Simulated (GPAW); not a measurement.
GPAW run on FeO (Fm-3m, 4 atoms in the cell): self-consistent single point.

Method of the run: PBEsol, GPAW PAW datasets PBEsol (made by gpaw-setup) (plane waves; GPAW).

```yaml
crystal:
  lattice:
    - [4.43695, 2.21848, 2.21848]
    - [2.21848, 4.43695, 2.21848]
    - [2.21848, 2.21848, 4.43695]
  atoms:
    - { symbol: Fe, position: [0.00000, 0.00000, 0.00000], spin: 4.0 }
    - { symbol: Fe, position: [0.50000, 0.50000, 0.50000], spin: -4.0 }
    - { symbol: O, position: [0.25000, 0.25000, 0.25000] }
    - { symbol: O, position: [0.75000, 0.75000, 0.75000] }
```
(The spins are starting values, not results.)

Reference input (self-consistent single point, DFT PBE, plane waves, GPAW PAW datasets PBE (gpaw-data 1.0.1)): spinpol = true; mode = pw; ecut = 900 eV; xc = PBE; kpts = 7 7 7; mesh shift (steps) = 0 0 0; occupations.name = fermi-dirac; occupations.width = 0.01 eV; nbands = -4; convergence.forces = 0.001 eV/Å; convergence.bands = -2; symmetry.symmorphic = false. This run's input differs from it in these lines:

```diff
@@ -18,7 +18,7 @@
             mode={'name': 'pw', 'ecut': 900},
-            xc='PBE',
+            xc='PBEsol',
             kpts=(7, 7, 7),
             occupations={'name': 'fermi-dirac', 'width': 0.01},
-            nbands=-4,
-            convergence={'forces': 0.001, 'bands': -2},
+            nbands=-8,
+            convergence={'forces': 0.001},
             symmetry={'symmorphic': False, 'tolerance': 0.0005},
```

Its files differ too (potentials: GPAW PAW datasets PBEsol (made by gpaw-setup)).

Output (repeated stretches shortened):

```
Input parameters:
  convergence: {forces: 0.001}
  kpts: [7 7 7]
  maxiter: 100
  mode: {ecut: 900,
         name: pw}
  nbands: -8
  occupations: {name: fermi-dirac,
                width: 0.01}
  spinpol: True
  symmetry: {symmorphic: False,
             tolerance: 0.0005}
  xc: PBEsol

species:
  Fe:
    name: Iron
    Z: 26.0
    valence: 8
    core: 18
    charge: 0.0
   [... lines left out ...]
   0:     0.00000000    0.00000000    0.00000000          1/343
   1:     0.14285714    0.00000000   -0.14285714          6/343
   2:     0.14285714    0.00000000    0.00000000          6/343
   [... 7 lines left out ...]
          ...
  43:     0.42857143    0.42857143    0.42857143          2/343

Wave functions: Plane wave expansion
  Cutoff energy: 900.000 eV
  Number of coefficients (min, max): 2661, 2713
  Pulay-stress correction: 0.000000 eV/Ang^3 (de/decut=0.000000)

Occupation numbers: Fermi-Dirac:
  width: 0.0100  # eV

Eigensolver

Densities:
  Coarse grid: 40*40*40 grid
  Fine grid: 80*80*80 grid
  Total Charge: 0.000000

Density mixing:
  Method: difference
  Backend: pulay
  Linear mixing parameter: 0.05
  old densities: 5
  Damping of long wavelength oscillations: 50

Hamiltonian:
  XC and Coulomb potentials evaluated on a 80*80*80 grid
  External potential:
    NoExternalPotential

XC parameters: PBEsol with 2 nearest neighbor stencil

Number of atoms: 4
Number of atomic orbitals: 26
Number of bands in calculation: 22
Number of valence electrons: 28
Bands to converge: occupied

Density initialized from atomic densities
  22 bands from LCAO basis set

Atomic positions and initial magnetic moments

Positions:
   0 Fe     0.000000    0.000000    0.000000    ( 0.0000,  0.0000,  4.0000)
   1 Fe     4.436951    4.436951    4.436951    ( 0.0000,  0.0000, -4.0000)
   2 O      2.218476    2.218476    2.218476    ( 0.0000,  0.0000,  0.0000)
   3 O      6.655427    6.655427    6.655427    ( 0.0000,  0.0000,  0.0000)

Unit cell:
           periodic     x           y           z      points  spacing
  1. axis:    yes    4.436951    2.218476    2.218476    40     0.0669
  2. axis:    yes    2.218476    4.436951    2.218476    40     0.0669
  3. axis:    yes    2.218476    2.218476    4.436951    40     0.0669

  Lengths:   5.434133   5.434133   5.434133
  Angles:   33.557299  33.557299  33.557299

Effective grid spacing dv^(1/3) = 0.0880

site-packages/gpaw/matrix.py:250: LinAlgWarning: An ill-conditioned matrix detected: slice 0 has rcond = 0.0.
Traceback (most recent call last):
   [... frames left out ...]
AssertionError: nan
```

The program stopped with an error.  The full log also holds: “site-packages/gpaw/matrix.py:250: LinAlgWarning: An ill-conditioned matrix detected: slice 0 has rcond = 0.0.”.

The starting cell has typed, rounded lattice constants, without a prior relaxation at this level. Its lattice was rescaled by a random factor within 2.5 % of one.

Cost on one core of a shared machine: roughly 30 s.
